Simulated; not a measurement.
The parent structure is Pd in the fcc (Cu type) structure (space group Fm-3m, No. 225).

Space group Fm-3m (No. 225); a = b = c = 3.9428 Å, α = β = γ = 90.00°

```json
[
 {"atom": "Pd", "site": "4a", "symmetry": "m-3m", "x": "0.0000", "y": "0.0000", "z": "0.0000"}
]
```
(The calculation used a cell of 1 atom; values per cell refer to that cell.)

The other end (x = 1) is Ag in the fcc (Cu type) structure (space group Fm-3m, No. 225): 17.85 Å³/atom, gap zero.

Computed with Kohn–Sham DFT with the PBE functional, run with PAW and 420 eV plane waves, no SOC.

Base values:

* **Shortest interatomic distance**: 5.268 bohr

Modification: Ag replaces 75.0 % of the Pd, ordered in a cell of 4 atoms (starting symmetry C2/m) and fully relaxed.

Starting cell:

```yaml
crystal:
  lattice:
    - [0.00000, -2.04952, -2.04952]
    - [-2.04952, -2.04952, 4.09904]
    - [-4.09904, 2.04952, -2.04952]
  atoms:
    - { symbol: Pd, position: [0.00000, 0.00000, 0.00000] }
    - { symbol: Ag, position: [0.50000, 0.00000, 0.50000] }
    - { symbol: Ag, position: [0.75000, 0.50000, 0.25000] }
    - { symbol: Ag, position: [0.25000, 0.50000, 0.75000] }
```

Problem. What happens to the mixing energy, shortest interatomic distance and deviation of the volume from the linear?

Solution. The mixing energy comes out as -0.05 eV/atom (to 0.01 eV only: unlike meshes or grids); the shortest interatomic distance increases by 0.1431 bohr (5.268 bohr → 5.412 bohr); the deviation of the volume from the linear (Vegard-type) interpolation is -0.7 %.

These are small ordered cells, not random alloys; other orderings at the same x differ. No phonon test of stability was made. All final runs are without spin polarisation.
